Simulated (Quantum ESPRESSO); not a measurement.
## A self-consistent single point of the (001) slab of TiAl3 (cut from a parent of space group no. 139; 8 atoms in the cell) with Quantum ESPRESSO

Computed with PBE, PseudoDojo standard norm-conserving (PBE) pseudopotentials (plane waves; Quantum ESPRESSO).

This input was run:

```fortran
&control
   calculation = 'scf'
   outdir = './tmp'
   pseudo_dir = './'
   tprnfor = .true.
   tefield = .true.
   dipfield = .true.
/
&system
   ibrav = 0
   nat = 8
   ntyp = 2
   ecutwfc = 85
   occupations = 'smearing'
   smearing = 'cold'
   degauss = 0.019992
   edir = 3
   emaxpos = 0.971
   eopreg = 0.05
   eamp = 0.0
/
&electrons
   conv_thr = 1e-10
   mixing_beta = 0.3
   mixing_mode = 'local-TF'
/
ATOMIC_SPECIES
Ti    47.8670  Ti.upf
Al    26.9815  Al.upf
ATOMIC_POSITIONS crystal
Ti    0.00391200    0.00029500    0.69722600
Ti    0.49079900    0.49964700    0.43368100
Al    0.50232300    0.49973100    0.69529600
Al   -0.00171900    0.49347900    0.30391400
Al    0.50930700   -0.00374800    0.30384400
Al    0.00351600    0.00731200    0.43532500
Al    0.49745700    0.00695600    0.56483200
Al   -0.00559400    0.49633000    0.56588100
K_POINTS automatic
5 5 1  0 0 0
CELL_PARAMETERS angstrom
   3.82221000     0.00000000     0.00000000
   0.00000000     3.82221000     0.00000000
   0.00000000     0.00000000    16.42100000
```

The program printed (abridged):

```
     Presently no symmetry can be used with electric field
     G-vector sticks info
     --------------------
     sticks:   dense  smooth     PW     G-vecs:    dense   smooth      PW
     Sum        1413    1413    385               171251   171251   24967

     bravais-lattice index     =            0
     lattice parameter (alat)  =       7.2229  a.u.
     unit-cell volume          =    1618.9196 (a.u.)^3
     number of atoms/cell      =            8
     number of atomic types    =            2
     number of electrons       =        42.00
     number of Kohn-Sham states=           25
     kinetic-energy cutoff     =      85.0000  Ry
     charge density cutoff     =     340.0000  Ry
     scf convergence threshold =      1.0E-10
     mixing beta               =       0.3000
     number of iterations used =            8  local-TF  mixing
     Exchange-correlation= PBE
                           (   1   4   3   4   0   0   0)

     crystal axes: (cart. coord. in units of alat)
               a(1) = (   1.000000   0.000000   0.000000 )
               a(2) = (   0.000000   1.000000   0.000000 )
               a(3) = (   0.000000   0.000000   4.296206 )

     reciprocal axes: (cart. coord. in units 2 pi/alat)
               b(1) = (  1.000000  0.000000  0.000000 )
               b(2) = (  0.000000  1.000000  0.000000 )
               b(3) = (  0.000000  0.000000  0.232764 )

     ./Ti.upf
     Pseudo is Norm-conserving + core correction, Zval = 12.0
     Using radial grid of 1586 points,  6 beta functions with:

     ./Al.upf
     Pseudo is Norm-conserving + core correction, Zval =  3.0
     Using radial grid of 1876 points,  6 beta functions with:

     atomic species   valence    mass     pseudopotential
     Ti               12.00    47.86700     Ti( 1.00)
     Al                3.00    26.98150     Al( 1.00)

     No symmetry found

   Cartesian axes

     site n.     atom                  positions (alat units)
         1        Ti     tau(   1) = (   0.0039120   0.0002950   2.9954262  )
         2        Ti     tau(   2) = (   0.4907990   0.4996470   1.8631827  )
         3        Al     tau(   3) = (   0.5023230   0.4997310   2.9871346  )
         4        Al     tau(   4) = (  -0.0017190   0.4934790   1.3056770  )
         5        Al     tau(   5) = (   0.5093070  -0.0037480   1.3053763  )
         6        Al     tau(   6) = (   0.0035160   0.0073120   1.8702457  )
         7        Al     tau(   7) = (   0.4974570   0.0069560   2.4266344  )
         8        Al     tau(   8) = (  -0.0055940   0.4963300   2.4311411  )

     number of k points=    13  Marzari-Vanderbilt smearing, width (Ry)=  0.0200
                       cart. coord. in units 2pi/alat
        k(    1) = (   0.0000000   0.0000000   0.0000000), wk =   0.0800000
        k(    2) = (   0.0000000   0.2000000   0.0000000), wk =   0.1600000
        k(    3) = (   0.0000000   0.4000000   0.0000000), wk =   0.1600000
   [... 10 lines left out ...]

     Dense  grid:   171251 G-vectors     FFT dimensions: (  45,  45, 192)

     Initial potential from superposition of free atoms

     starting charge      41.9821, renormalised to      42.0000

     Adding external electric field

     Computed dipole along edir(3) :
        Dipole               -0.0175 Ry au,         -0.0446 Debye
        Dipole field         -0.0001 Ry au,

        Potential amp.        0.0080 Ry
        Total length         29.4796 bohr

     Self-consistent Calculation

     iteration #  1     ecut=    85.00 Ry     beta= 0.30
     Davidson diagonalization with overlap
     ethr =  1.00E-02,  avg # of iterations =  2.0

     Adding external electric field

     Computed dipole along edir(3) :
        Dipole               -0.0024 Ry au,         -0.0060 Debye
        Dipole field         -0.0000 Ry au,

        Potential amp.        0.0011 Ry
        Total length         29.4796 bohr

     total energy              =    -265.25141623 Ry
     estimated scf accuracy    <       1.76939716 Ry

     iteration #  2     ecut=    85.00 Ry     beta= 0.30
     Davidson diagonalization with overlap
     ethr =  4.21E-03,  avg # of iterations =  1.2

     Adding external electric field

     Computed dipole along edir(3) :
        Dipole                0.0096 Ry au,          0.0244 Debye
        Dipole field          0.0001 Ry au,

        Potential amp.       -0.0044 Ry
        Total length         29.4796 bohr

     total energy              =    -265.24598776 Ry
     estimated scf accuracy    <       0.87157685 Ry

     iteration #  3     ecut=    85.00 Ry     beta= 0.30
     Davidson diagonalization with overlap
     ethr =  2.08E-03,  avg # of iterations =  1.1

     Adding external electric field

     Computed dipole along edir(3) :
        Dipole                0.0449 Ry au,          0.1141 Debye
        Dipole field          0.0003 Ry au,

        Potential amp.       -0.0205 Ry
        Total length         29.4796 bohr

     total energy              =    -265.13901535 Ry
     estimated scf accuracy    <       0.58136985 Ry

   [... 36 blocks of this kind left out ...]

     iteration # 40     ecut=    85.00 Ry     beta= 0.30
     Davidson diagonalization with overlap
     ethr =  1.01E-12,  avg # of iterations =  2.5

     Adding external electric field

     Computed dipole along edir(3) :
        Dipole                0.0068 Ry au,          0.0172 Debye
        Dipole field          0.0001 Ry au,

        Potential amp.       -0.0031 Ry
        Total length         29.4796 bohr

     total energy              =    -265.21422752 Ry
     estimated scf accuracy    <          1.7E-10 Ry

     iteration # 41     ecut=    85.00 Ry     beta= 0.30
     Davidson diagonalization with overlap
     ethr =  3.94E-13,  avg # of iterations =  5.3

     Adding external electric field

     Computed dipole along edir(3) :
        Dipole                0.0068 Ry au,          0.0172 Debye
        Dipole field          0.0001 Ry au,

        Potential amp.       -0.0031 Ry
        Total length         29.4796 bohr

     End of self-consistent calculation

          k = 0.0000 0.0000 0.0000 ( 21431 PWs)   bands (ev):

   -53.5815 -53.3682 -29.9829 -29.7968 -29.7964 -29.6843 -29.6834 -29.6309
    -6.6150  -5.5536  -3.3739  -1.1970   1.2863   1.3093   2.0310   2.0326
     2.1504   2.5426   2.5455   2.8529   3.2965   3.9607   4.0943   4.1011
     4.1233

          k = 0.0000 0.2000 0.0000 ( 21445 PWs)   bands (ev):

   -53.5811 -53.3678 -29.9822 -29.8052 -29.7962 -29.6940 -29.6827 -29.6300
    -6.2049  -5.1676  -3.0029  -0.8735  -0.4157   0.2723   1.5287   1.9274
     2.1745   2.3992   2.5478   2.9792   3.3727   3.8033   3.8380   4.1274
     4.6100

   [... 11 blocks of this kind left out ...]

     the Fermi energy is     3.2597 ev

!    total energy              =    -265.21422752 Ry
     estimated scf accuracy    <          6.9E-12 Ry
     smearing contrib. (-TS)   =      -0.00504476 Ry
     internal energy E=F+TS    =    -265.20918276 Ry

     The total energy is F=E-TS. E is the sum of the following terms:
     one-electron contribution =    -653.47761147 Ry
     hartree contribution      =     331.64479410 Ry
     xc contribution           =     -47.84873193 Ry
     ewald contribution        =     104.47236618 Ry
     electric field correction =       0.00000036 Ry

     convergence has been achieved in  41 iterations

     Forces acting on atoms (cartesian axes, Ry/au):

     atom    1 type  1   force =    -0.00438383   -0.00007692   -0.01591295
     atom    2 type  1   force =     0.01775808    0.00633207   -0.02001869
     atom    3 type  2   force =     0.00038715    0.00148049    0.00782082
     atom    4 type  2   force =     0.00503768    0.00378901    0.00784786
     atom    5 type  2   force =    -0.00879203   -0.00021452    0.00813279
     atom    6 type  2   force =    -0.01288399   -0.01095184   -0.00001067
     atom    7 type  2   force =    -0.00151050   -0.00949803    0.00805570
     atom    8 type  2   force =     0.00438744    0.00913975    0.00408514

     Total force =     0.043586     Total SCF correction =     0.000007

   JOB DONE.
```

The run converged in 41 iterations.

The starting cell comes from a database of computed structures (which also holds hypothetical and non-ambient phases and stackings), without a prior relaxation at this level. The slab is cut from that crystal, and its faces are unrelaxed. Its atoms were displaced at random. Spin polarisation is off.

Cost on one core of a shared machine: roughly 11 min.
